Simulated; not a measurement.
## Ga(P,As) alloys, wurtzite start, 16-atom cells

Cells and atoms relaxed. Order is of the mixed sites (0 random, negative unlike neighbours favoured); cells of high symmetry are ordered arrangements. Sheared cells and those that changed their type are left out. Enthalpies are against end members in the wurtzite type. The wurtzite type need not be the stable form of GaP and GaAs, so that mixing against the stable forms can cost more.

Calculation: PBE (plane waves to 420 eV, PAW). No spin–orbit coupling; PBE gaps are too small against experiment.

```json
[
 {"site fractions": "(1) P 0.250, As 0.750", "space group": "Pmc2_1", "order in the first shell": "-0.11", "volume (Å³/atom)": "22.93", "mixing enthalpy (meV a site of the first mixed sublattice)": "7", "PBE gap (eV)": "0.51"},
 {"site fractions": "(2) P 0.500, As 0.500", "space group": "P1", "order in the first shell": "-0.17", "volume (Å³/atom)": "22.21", "mixing enthalpy (meV a site of the first mixed sublattice)": "12", "PBE gap (eV)": "0.82"},
 {"site fractions": "(3) P 0.500, As 0.500", "space group": "Pmn2_1", "order in the first shell": "0.00", "volume (Å³/atom)": "22.21", "mixing enthalpy (meV a site of the first mixed sublattice)": "16", "PBE gap (eV)": "0.78"},
 {"site fractions": "(4) P 0.500, As 0.500", "space group": "Pmc2_1", "order in the first shell": "-0.33", "volume (Å³/atom)": "22.21", "mixing enthalpy (meV a site of the first mixed sublattice)": "12", "PBE gap (eV)": "0.82"},
 {"site fractions": "(5) P 0.500, As 0.500", "space group": "Pca2_1", "order in the first shell": "0.00", "volume (Å³/atom)": "22.21", "mixing enthalpy (meV a site of the first mixed sublattice)": "9", "PBE gap (eV)": "0.87"},
 {"site fractions": "(6) P 0.750, As 0.250", "space group": "Pmc2_1", "order in the first shell": "-0.11", "volume (Å³/atom)": "21.52", "mixing enthalpy (meV a site of the first mixed sublattice)": "8", "PBE gap (eV)": "1.10"}
]
```
